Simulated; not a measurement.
End structure of the (101) surface of rutile GeO2 in its 1x1 cell (cut with top plane 2 O, bottom plane 2 O), outermost plane spacing 0.75 Å in the ideal cut (in the relaxation 4 Ge–O bonds broke):

```xyz
30
Lattice="4.4874 0.0000 0.0000 0.0000 5.3457 0.0000 0.0000 0.0000 27.5000" Properties=species:S:1:pos:R:3 pbc="T T T"
O      2.9716     3.1573     7.9311
O      3.7595     0.4844     7.9311
Ge    -0.4783     1.9743     8.8466
Ge     2.7220     4.6471     8.8466
O      0.7712     3.0624     9.5503
O      1.4725     0.3896     9.5503
O      3.2395     4.3897    10.5894
O      3.4916     1.7169    10.5894
Ge     0.0501     3.1514    11.3053
Ge     2.1936     0.4786    11.3053
O      0.9224     4.6439    12.0770
O      1.3213     1.9711    12.0770
O      3.1250     0.5769    12.9828
O      3.6062     3.2498    12.9828
Ge     0.0000     4.7361    13.7500
Ge     2.2437     2.0633    13.7500
O      0.8812     0.8768    14.5172
O      1.3625     3.5496    14.5172
O      3.1661     2.1555    15.4230
O      3.5650     4.8283    15.4230
Ge    -0.0501     0.9751    16.1947
Ge     2.2938     3.6480    16.1947
O      0.9958     2.4097    16.9106
O      1.2479     5.0825    16.9106
O      3.0150     3.7370    17.9497
O      3.7162     1.0642    17.9497
Ge     0.4783     2.1523    18.6534
Ge     1.7654     4.8251    18.6534
O      0.7279     3.6421    19.5689
O      1.5158     0.9693    19.5689
```

Model: 30-atom slab, Ge10O20, 11.3 Å thick at the start, 6x5x1 mesh, Fermi-Dirac 0.025 eV, dipole correction, single point; on the structure that PBE left under its start's symmetry; no spin, no spin-orbit, no U.

**Question.** Estimate the electron affinity (the ionisation potential less the bulk band gap) that r2SCAN, at the PBE geometry returns for this input.

**Answer.** 5.71 eV

**Question.** Estimate the ionisation potential (bulk valence edge below the top vacuum level) that r2SCAN, at the PBE geometry returns for this input.

**Answer.** 7.61 eV

**Question.** Give the surface energy (mean of both faces) at the level r2SCAN, at the PBE geometry.

**Answer.** 1.64 J/m^2
